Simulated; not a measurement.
Base system: ZnTe in the zinc blende structure (space group F-43m, No. 216; a = 6.066 Å). Axes: x, y, z lie along the cube axes.

Method: Kohn–Sham DFT with the PBEsol functional, run with PAW and 420 eV plane waves, no spin-orbit coupling, earlier PAW set.

Strains are applied to the cell and any free atomic positions relax; under biaxial strain the out-of-plane vector relaxes too.

One change was made to it. Results:

The electron mass (principal values) changes from 0.083 mₑ (at Γ) to 0.079, 0.096, 0.096 mₑ (at Γ); the energy grows by 12 meV/atom.

Name the change that was made.
(A) uniaxial strain ε_zz = −2.75 %
(B) isotropic strain −2.62 %
(C) tensor shear ε_yz = +0.73 %
(D) biaxial strain −2.46 %, plane normal [111], relaxed out of plane
(E) biaxial strain +1.06 %, plane normal [001], relaxed out of plane

D, biaxial strain −2.46 %, plane normal [111], relaxed out of plane. For comparison, the electron mass in the other runs: tensor shear ε_yz = +0.73 % gives 0.081, 0.083, 0.085 mₑ (at Γ); isotropic strain −2.62 % gives 0.099 mₑ (at Γ); biaxial strain +1.06 %, plane normal [001], relaxed out of plane gives 0.081 mₑ (at Γ); uniaxial strain ε_zz = −2.75 % gives 0.088 mₑ (at Γ).

Spin-orbit coupling, missing from the scalar runs, can matter with Te. The levels and masses belong to the bands next to the band gap. Masses are band curvatures over ±0.01 Å⁻¹ around the edge. One number stands for values within 4 % of each other. Stability against distortions was not tested.
